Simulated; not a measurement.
The reference is Si in the diamond structure (space group Fd-3m, No. 227; a = 5.434 Å).

Perturbation: full substitution Si → Co, then cell and atoms are relaxed.

Levels (PAW, earlier PAW set): PBEsol (420 eV, scalar-relativistic without spin-orbit coupling); r2SCAN (500 eV, scalar-relativistic without spin-orbit coupling).

The geometry is relaxed with PBEsol.

```
Quantity                           Result
--------------------------  -------------
PBEsol pressure                   0.0 GPa
PBEsol largest site moment        1.69 μB
PBEsol magnetic state       ferromagnetic
```

Question: Predict the pressure, largest site moment and magnetic state from r2SCAN.

Answer: The pressure goes from zero to 2.9 GPa; the largest site moment goes up by 0.21 μB (1.69 μB → 1.90 μB); the magnetic state remains ferromagnetic.

The magnetic state is the one reached from the starting moments; the real material's order can differ, and small cells can't hold many antiferromagnetic ones. Single points use the geometry relaxed with PBEsol. Their cutoffs differ, which shifts pressures a little. No phonon test of stability was made. For Co in this form, whether it has been made was not checked. This is not the structure that Co has at room temperature and ambient pressure.
